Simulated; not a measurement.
## LaCo2B2: response to strain

Start from LaCo2B2 (space group I4/mmm, No. 139; a = 3.558 Å, c = 10.130 Å; non-magnetic). Axes: x, y, z lie along a, b, c of the conventional cell.

Strains are applied to the cell and any free atomic positions relax; under biaxial strain the out-of-plane vector relaxes too.

Level of theory: PBEsol, PAW, cutoff 420 eV, without spin-orbit coupling.

Notes on the quantities. pressure: mean of the normal stresses, compression positive; energy relative to the base: free energy F.

```csv
change,pressure,energy relative to the base,volume per atom
base,0.0 GPa,0 meV/atom,12.82 Å³
"biaxial strain −1.84 %, plane normal [001], relaxed out of plane",___,___,12.57 Å³
isotropic strain −1.47 %,___,+12 meV/atom,12.27 Å³
uniaxial strain ε_zz = +3.87 %,-4.3 GPa,+11 meV/atom,13.32 Å³
```

**Question.** What belongs in the blanks?

**Answer.** 
- biaxial strain −1.84 %, plane normal [001], relaxed out of plane, pressure: 4.0 GPa
- biaxial strain −1.84 %, plane normal [001], relaxed out of plane, energy relative to the base: +8.9 meV/atom
- isotropic strain −1.47 %, pressure: 7.3 GPa

Without a gap, meshes like the base's 16×16×16 leave anisotropic stresses uncertain by several tenths of a GPa, and small strain energies with them. Whether these cells are dynamically stable was not tested. Starting moments died away, wholly or in part, for the base; another magnetic solution may exist. The final runs are not spin-polarised. An odd electron count without spin: LaCo2B2.
